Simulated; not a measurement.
Ca, point defects

Base system: a 12-atom supercell of Ca in the fcc (Cu type) structure (space group Fm-3m, No. 225; a = 5.569 Å) at its relaxed geometry.

One neutral defect a cell, atoms relaxed at fixed cell.

All numbers come from r2SCAN (plane waves to 500 eV, PAW, no spin-orbit coupling), earlier PAW set.

| variant | largest displacement of a host atom from its site in the perfect cell | pressure |
|---|---|---|
| perfect supercell | – | 0.0 GPa |
| K on a Ca site | 0.06 Å | 0.6 GPa |
| Sc on a Ca site | ___ | -0.9 GPa |
| Li interstitial (started 2.78 Å from the nearest host atom) | 0.18 Å | ___ |
| H interstitial (started 2.41 Å from the nearest host atom), symmetric start | 0.18 Å | 0.0 GPa |
| H interstitial (started 2.78 Å from the nearest host atom) | 0.06 Å | -0.5 GPa |

Some entries are withheld; estimate them.


- Sc on a Ca site, largest displacement of a host atom from its site in the perfect cell: 0.09 Å
- Li interstitial (started 2.78 Å from the nearest host atom), pressure: 1.2 GPa

The cell is small, so the values are those of an ordered compound at a high defect concentration; dilute-limit values will differ. Defects with a symmetric start kept the site's symmetry and may sit on a saddle; the others started slightly shaken. All final runs are without spin polarisation.

The program is a code for electronic structure.
